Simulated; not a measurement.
# WC with two functionals, strain tensor (xx, yy, zz, yz, xz, xy) = (−0.66, −1.97, +0.26, +0.18, −0.76, +0.22) %

Start from WC (space group P-6m2, No. 187; a = 2.922 Å, c = 2.846 Å; relaxed with 0.1 eV smearing). Axes: x lies along a and z along c of the hexagonal cell.

(Cell as relaxed with PBE.)

Levels (PAW): PBE (420 eV, no spin-orbit coupling); PBEsol (420 eV, spin-orbit coupling left out).

Each level relaxes its own structure.

```tsv
base	PBE	PBEsol
volume per atom	10.53 Å³	10.29 Å³
lattice parameter a	2.922 Å	2.899 Å
band gap	zero	zero
```

Modification: the symmetric strain tensor [-0.0066 0.0022 -0.0076; 0.0022 -0.0197 0.0017; -0.0076 0.0017 0.0026], atoms relaxed at fixed cell.

```csv
quantity,PBE,PBEsol
energy relative to the base (free energy F),+14 meV/atom,…
"pressure (mean of the normal stresses, compression positive)",9.2 GPa,…
```

Q: Predict the PBEsol column.

A: 
- energy relative to the base (free energy F), PBEsol: +15 meV/atom
- pressure (mean of the normal stresses, compression positive), PBEsol: 9.8 GPa

PBE's energy relative to the base lies 0.4 meV/atom below PBEsol's; PBE's pressure lies 0.6 GPa below PBEsol's. Neither level is exact; PBEsol is the comparison here, not a measurement.

Stability against distortions was not tested. The final runs are not spin-polarised.
